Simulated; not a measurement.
# A computed series for TiN: response to strain

Start from TiN in the rock salt structure (space group Fm-3m, No. 225; a = 4.205 Å; relaxed with 0.1 eV smearing). Axes: x, y, z lie along the cube axes.

Strains are applied to the cell and any free atomic positions relax; under biaxial strain the out-of-plane vector relaxes too.

Calculations: PBEsol, PAW, 420 eV (no spin-orbit coupling).

Notes on the quantities. energy relative to the base: free energy F; pressure: mean of the normal stresses, compression positive.

| change | volume per atom | energy relative to the base | pressure | space group |
|---|---|---|---|---|
| base | 9.29 Å³ | 0 meV/atom | 0.0 GPa | Fm-3m (No. 225) |
| biaxial strain +1.22 %, plane normal [111], relaxed out of plane | … | … | … | R-3m (No. 166) |
| isotropic strain −1.65 % | 8.84 Å³ | +22 meV/atom | 16.6 GPa | Fm-3m (No. 225) |
| uniaxial strain ε_zz = −1.19 % | 9.18 Å³ | +2.8 meV/atom | 3.8 GPa | I4/mmm (No. 139) |
| tensor shear ε_yz = +2.63 % | 9.28 Å³ | +14 meV/atom | 0.2 GPa | Immm (No. 71) |

Problem. Some entries are withheld; estimate them.

Solution. 
- biaxial strain +1.22 %, plane normal [111], relaxed out of plane, volume per atom: 9.44 Å³
- biaxial strain +1.22 %, plane normal [111], relaxed out of plane, energy relative to the base: +4.9 meV/atom
- biaxial strain +1.22 %, plane normal [111], relaxed out of plane, pressure: -4.6 GPa

Stability against distortions was not tested. The base started in Pnma and relaxed to Fm-3m at this level. All final runs are without spin polarisation. An odd electron count without spin: TiN.
